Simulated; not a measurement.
The parent structure is an 8-atom supercell of ZrN in the rock salt structure (space group Fm-3m, No. 225; a = 4.586 Å) at its relaxed geometry.

Method: r2SCAN (plane waves to 500 eV, PAW, scalar-relativistic without spin-orbit coupling), earlier PAW set.

One neutral defect a cell, atoms relaxed at fixed cell.

One change was made to it. Results:

| quantity | base | after |
|---|---|---|
| pressure | 0.0 GPa | 19.0 GPa |
| largest displacement of a host atom from its site in the perfect cell | – | 0.20 Å |

Question: Which change produced these results?
A. H interstitial (started 1.99 Å from the nearest host atom)
B. N vacancy
C. Zr interstitial (started 1.79 Å from the nearest host atom)
D. Li interstitial (started 1.79 Å from the nearest host atom)
E. N interstitial (started 1.99 Å from the nearest host atom), symmetric start

Answer: D, Li interstitial (started 1.79 Å from the nearest host atom). For comparison, the pressure in the other runs: N vacancy gives 0.0 GPa; H interstitial (started 1.99 Å from the nearest host atom) gives 7.3 GPa; Zr interstitial (started 1.79 Å from the nearest host atom) gives 82.2 GPa; N interstitial (started 1.99 Å from the nearest host atom), symmetric start gives 33.6 GPa.

The cell is small, so the values are those of an ordered compound at a high defect concentration; dilute-limit values will differ. Defects with a symmetric start kept the site's symmetry and may sit on a saddle; the others started slightly shaken. The final runs are not spin-polarised. An odd electron count without spin: LiZr4N4, ZrN, Zr4N3, Zr4HN4 and Zr4N5.

The program is a first-principles code.
